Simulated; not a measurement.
Worked example: self-consistent single point of AgH6CSN3 (C2/c, 48 atoms in the cell) in the unnamed code.

Method: r2SCAN, default PAW files made with PBE (plane waves; the unnamed code).

```yaml
crystal:
  lattice:
    - [6.31246, -3.53753, 0.00000]
    - [6.31246, 3.53753, 0.00000]
    - [-1.87260, 0.00000, 11.90919]
  atoms:
    - { symbol: Ag, position: [0.04709, 0.07315, 0.14990] }
    - { symbol: Ag, position: [0.92685, 0.95291, 0.35010] }
    - { symbol: Ag, position: [0.95291, 0.92685, 0.85010] }
    - { symbol: Ag, position: [0.07315, 0.04709, 0.64990] }
    - { symbol: S, position: [0.75957, 0.97575, 0.10715] }
    - { symbol: S, position: [0.02425, 0.24043, 0.39285] }
    - { symbol: S, position: [0.24043, 0.02425, 0.89285] }
    - { symbol: S, position: [0.97575, 0.75957, 0.60715] }
    - { symbol: N, position: [0.38937, 0.38577, 0.10139] }
    - { symbol: N, position: [0.61423, 0.61063, 0.39861] }
    - { symbol: N, position: [0.61063, 0.61423, 0.89861] }
    - { symbol: N, position: [0.38577, 0.38937, 0.60139] }
    - { symbol: N, position: [0.93674, 0.41094, 0.11205] }
    - { symbol: N, position: [0.58906, 0.06326, 0.38795] }
    - { symbol: N, position: [0.06326, 0.58906, 0.88795] }
    - { symbol: N, position: [0.41094, 0.93674, 0.61205] }
    - { symbol: N, position: [0.39214, 0.81074, 0.16630] }
    - { symbol: N, position: [0.18926, 0.60786, 0.33370] }
    - { symbol: N, position: [0.60786, 0.18926, 0.83370] }
    - { symbol: N, position: [0.81074, 0.39214, 0.66630] }
    - { symbol: C, position: [0.54384, 0.21804, 0.10457] }
    - { symbol: C, position: [0.78196, 0.45616, 0.39543] }
    - { symbol: C, position: [0.45616, 0.78196, 0.89543] }
    - { symbol: C, position: [0.21804, 0.54384, 0.60457] }
    - { symbol: H, position: [0.87200, 0.50200, 0.16900] }
    - { symbol: H, position: [0.49800, 0.12800, 0.33100] }
    - { symbol: H, position: [0.12800, 0.49800, 0.83100] }
    - { symbol: H, position: [0.50200, 0.87200, 0.66900] }
    - { symbol: H, position: [0.04700, 0.40900, 0.10100] }
    - { symbol: H, position: [0.59100, 0.95300, 0.39900] }
    - { symbol: H, position: [0.95300, 0.59100, 0.89900] }
    - { symbol: H, position: [0.40900, 0.04700, 0.60100] }
    - { symbol: H, position: [0.83900, 0.46100, 0.05500] }
    - { symbol: H, position: [0.53900, 0.16100, 0.44500] }
    - { symbol: H, position: [0.16100, 0.53900, 0.94500] }
    - { symbol: H, position: [0.46100, 0.83900, 0.55500] }
    - { symbol: H, position: [0.48000, 0.83600, 0.14000] }
    - { symbol: H, position: [0.16400, 0.52000, 0.36000] }
    - { symbol: H, position: [0.52000, 0.16400, 0.86000] }
    - { symbol: H, position: [0.83600, 0.48000, 0.64000] }
    - { symbol: H, position: [0.44100, 0.77900, 0.23100] }
    - { symbol: H, position: [0.22100, 0.55900, 0.26900] }
    - { symbol: H, position: [0.55900, 0.22100, 0.76900] }
    - { symbol: H, position: [0.77900, 0.44100, 0.73100] }
    - { symbol: H, position: [0.40500, 0.69500, 0.12500] }
    - { symbol: H, position: [0.30500, 0.59500, 0.37500] }
    - { symbol: H, position: [0.59500, 0.30500, 0.87500] }
    - { symbol: H, position: [0.69500, 0.40500, 0.62500] }
```

Reference input (self-consistent single point, DFT, r2SCAN, plane waves, default PAW files made with PBE): basis.ecutwfc = 500 eV; kpoints.mp_grid.grid = 3 3 2; hamiltonian.xc = r2scan; hamiltonian.pseudopotentials = {kind: paw} (the program's default PAW files); scf.occupations.method = fermi_dirac; scf.occupations.width = 0.1 eV. This run's input differs from it in these lines:

Unnamed-code input:
```diff
@@ -55,3 +55,3 @@
 basis:
-  ecutwfc: 500.0
+  ecutwfc: 650.0
 kpoints:
```

Log, with long lists cut:

```
SCF iter   1: F=—  HF=-40036.021710 eV  |F-HF|=—  |Δ(HF+E_count)|=         —  Δρ=8.75e-3  dr2=4.57e-1  dr2_τ=6.52e0  ethr=1.77e-3  ⟨swp⟩=5.9  Hψ=5236  notcnv=0  defer=164
all-band conjugate gradients solve this SCF's bands
preconditioner: auto → Resta (q_TF=auto, 2.318 Å⁻¹)
SCF iter   2: F=—  HF=-40034.356093 eV  |F-HF|=—  |Δ(HF+E_count)|=    1.67e0  Δρ=4.62e-3  dr2=5.54e-2  dr2_τ=1.69e-2  ethr=2.29e-4  ⟨swp⟩=2.0  Hψ=2110  notcnv=0  defer=314
   [... lines left out ...]
SCF iter   7: F=—  HF=-40034.317294 eV  |F-HF|=—  |Δ(HF+E_count)|=   3.22e-5  Δρ=1.73e-5  dr2=2.13e-6  dr2_τ=1.77e-7  ethr=1.59e-8  ⟨swp⟩=2.0  Hψ=1618  notcnv=0  defer=314
SCF iter   8: F=—  HF=-40034.317295 eV  |F-HF|=—  |Δ(HF+E_count)|=   9.10e-7  Δρ=5.52e-6  dr2=1.60e-7  dr2_τ=2.71e-8  ethr=1.07e-9  ⟨swp⟩=2.0  Hψ=1536  notcnv=0  defer=314
SCF iter   9: F=-40034.317295 eV  HF=-40034.317295 eV  |F-HF|=6.18e-9  |Δ(HF+E_count)|=   6.51e-8  Δρ=1.24e-6  dr2=8.28e-9  dr2_τ=8.93e-10  ethr=5.00e-11  ⟨swp⟩=14.1  Hψ=7341  notcnv=0
SCF 1 converged in 9 iterations: F = -40034.317295 eV  dr2 = 8.28e-9
Free energy (F): -40034.317295 eV
Internal energy: -40034.317295 eV  (E = F + TS)
E sigma→0 (E₀):  -40034.317295 eV
Entropy (-TS):   -0.000000 eV (-0.000 meV/atom)
Fermi energy:    4.476887 eV
--- Forces (eV/Å), atoms counted from 1 ---
  atom   1  Ag    -0.27509019    -0.00329354     0.01999259
  atom   2  Ag     0.27509019    -0.00329354    -0.01999259
  atom   3  Ag     0.27509019     0.00329354    -0.01999259
  atom   4  Ag    -0.27509019     0.00329354     0.01999259
  atom   5  S     -0.20510232    -0.59721538    -0.00806002
   [... 39 lines left out ...]
  atom  45  H     -6.36974069    -4.27698789    -4.76128688
  atom  46  H      6.36974069    -4.27698789     4.76128688
  atom  47  H      6.36974069     4.27698789     4.76128688
  atom  48  H     -6.36974069     4.27698789    -4.76128688
--- Stress (GPa, compression-positive) ---
       28.114563      -0.000000      -0.813954
       -0.000000      23.496977       0.000000
       -0.813942       0.000000      31.640657
  P = ⅓ Tr σ = 27.7507 GPa (277.507 kbar)
  The stress holds the Pulay correction. Without it, at fixed plane waves, as pw.x and ABINIT print it: P = 27.7024 GPa
```

The run converged in 9 iterations. Against the reference run the free energy goes down by 2.1 meV/atom, the pressure hardly changes (27.79 to 27.75 GPa), the largest force goes from 16.218 to 16.19 eV/Å and the gap on the mesh stays at 3.588 eV.

The starting cell comes from a database of published, mostly measured structures (it also holds non-ambient and calculated ones), without a prior relaxation at this level. Its lattice was rescaled by a random factor within 2.5 % of one. Forces in this geometry exceed 1 eV/Å. The unnamed code's pressure includes its estimate of the finite-basis (Pulay) stress.

Cost on one core of a shared machine: roughly 2 min.
